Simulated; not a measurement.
Start of a relaxation of graphene-covered Cu-slab on MoSe2 (a run towards one local minimum of the spacing) (MoSe2 trigonal-prismatic (1H); the planes next to the gap being Se below and C above; layers strained to one cell):

```
CELL_PARAMETERS angstrom
      6.56456     0.00000     0.00000
     -3.28228     5.68508     0.00000
      0.00000     0.00000    33.46000
ATOMIC_POSITIONS crystal
  Se 0.33333 0.16667 0.26898
  Se 0.33333 0.66667 0.26898
  Se 0.83333 0.16667 0.26898
  Se 0.83333 0.66667 0.26898
  Mo 0.16667 0.33333 0.31889
  Mo 0.16667 0.83333 0.31889
  Mo 0.66667 0.33333 0.31889
  Mo 0.66667 0.83333 0.31889
  Se 0.33333 0.16667 0.36880
  Se 0.33333 0.66667 0.36880
  Se 0.83333 0.16667 0.36880
  Se 0.83333 0.66667 0.36880
  C  0.19048 0.23810 0.45547
  C  0.33333 0.66667 0.45547
  C  0.47619 0.09524 0.45547
  C  0.61905 0.52381 0.45547
  C  0.76190 0.95238 0.45547
  C  0.90476 0.38095 0.45547
  C  0.04762 0.80952 0.45547
  C  0.42857 0.28571 0.45547
  C  0.57143 0.71429 0.45547
  C  0.71429 0.14286 0.45547
  C  0.85714 0.57143 0.45547
  C  0.00000 0.00000 0.45547
  C  0.14286 0.42857 0.45547
  C  0.28571 0.85714 0.45547
  Cu 0.19048 0.23810 0.54812
  Cu 0.33333 0.66667 0.54812
  Cu 0.47619 0.09524 0.54812
  Cu 0.61905 0.52381 0.54812
  Cu 0.76190 0.95238 0.54812
  Cu 0.90476 0.38095 0.54812
  Cu 0.04762 0.80952 0.54812
  Cu 0.38095 0.47619 0.60909
  Cu 0.52381 0.90476 0.60909
  Cu 0.66667 0.33333 0.60909
  Cu 0.80952 0.76191 0.60909
  Cu 0.95238 0.19048 0.60909
  Cu 0.09524 0.61905 0.60909
  Cu 0.23810 0.04762 0.60909
  Cu 0.42857 0.28571 0.67005
  Cu 0.57143 0.71429 0.67005
  Cu 0.71429 0.14286 0.67005
  Cu 0.85714 0.57143 0.67005
  Cu 0.00000 0.00000 0.67005
  Cu 0.14286 0.42857 0.67005
  Cu 0.28571 0.85714 0.67005
  Cu 0.19048 0.23810 0.73102
  Cu 0.33333 0.66667 0.73102
  Cu 0.47619 0.09524 0.73102
  Cu 0.61905 0.52381 0.73102
  Cu 0.76190 0.95238 0.73102
  Cu 0.90476 0.38095 0.73102
  Cu 0.04762 0.80952 0.73102
```

The numbers are results of PBE+D3(BJ) (plane waves to 420 eV, PAW), not measurements. Scalar-relativistic, without spin–orbit coupling; the runs are not spin-polarised. Its k-point mesh 6×6×1, Fermi–Dirac width 0.05 eV. A dipole correction is on.

Held fixed: the whole cell; x and y of atoms 41, 42, 43, 44, 45, 46, 47, 48, 49, 50, 51, 52, 53, 54 are held; free forces relaxed under 0.02 eV/Å.

Q: What does it relax into, and how much energy is released?

A: The energy falls by 0.644 eV, and the end has space group P3, which the start had and the run cannot lower; the largest move of an atom within the cell is 0.443 Å (Se2).

```
CELL_PARAMETERS angstrom
      6.56456     0.00000     0.00000
     -3.28228     5.68508     0.00000
      0.00000     0.00000    33.46000
ATOMIC_POSITIONS crystal
  Se 0.33351 0.16665 0.25577
  Se 0.33333 0.66667 0.25574
  Se 0.83335 0.16686 0.25577
  Se 0.83314 0.66649 0.25577
  Mo 0.16677 0.33328 0.30578
  Mo 0.16651 0.83323 0.30578
  Mo 0.66667 0.33333 0.30587
  Mo 0.66672 0.83349 0.30578
  Se 0.33289 0.16620 0.35581
  Se 0.33333 0.66667 0.35575
  Se 0.83380 0.16669 0.35581
  Se 0.83331 0.66711 0.35581
  C  0.19046 0.23814 0.45743
  C  0.33333 0.66667 0.45765
  C  0.47623 0.09525 0.45762
  C  0.61902 0.52377 0.45762
  C  0.76186 0.95232 0.45743
  C  0.90475 0.38098 0.45762
  C  0.04768 0.80954 0.45743
  C  0.42861 0.28580 0.45758
  C  0.57143 0.71424 0.45750
  C  0.71420 0.14282 0.45758
  C  0.85718 0.57139 0.45758
  C  0.00000 0.00000 0.45727
  C  0.14281 0.42857 0.45750
  C  0.28576 0.85719 0.45750
  Cu 0.19049 0.23807 0.55073
  Cu 0.33333 0.66667 0.55071
  Cu 0.47616 0.09523 0.55072
  Cu 0.61907 0.52384 0.55072
  Cu 0.76193 0.95243 0.55073
  Cu 0.90477 0.38093 0.55072
  Cu 0.04757 0.80951 0.55073
  Cu 0.38096 0.47620 0.61306
  Cu 0.52380 0.90476 0.61306
  Cu 0.66667 0.33333 0.61306
  Cu 0.80951 0.76191 0.61307
  Cu 0.95239 0.19049 0.61307
  Cu 0.09524 0.61904 0.61306
  Cu 0.23809 0.04761 0.61307
  Cu 0.42857 0.28571 0.67508
  Cu 0.57143 0.71429 0.67508
  Cu 0.71429 0.14286 0.67508
  Cu 0.85714 0.57143 0.67508
  Cu 0.00000 0.00000 0.67508
  Cu 0.14286 0.42857 0.67508
  Cu 0.28571 0.85714 0.67508
  Cu 0.19048 0.23810 0.73777
  Cu 0.33333 0.66667 0.73777
  Cu 0.47619 0.09524 0.73777
  Cu 0.61905 0.52381 0.73777
  Cu 0.76190 0.95238 0.73777
  Cu 0.90476 0.38095 0.73777
  Cu 0.04762 0.80952 0.73777
```
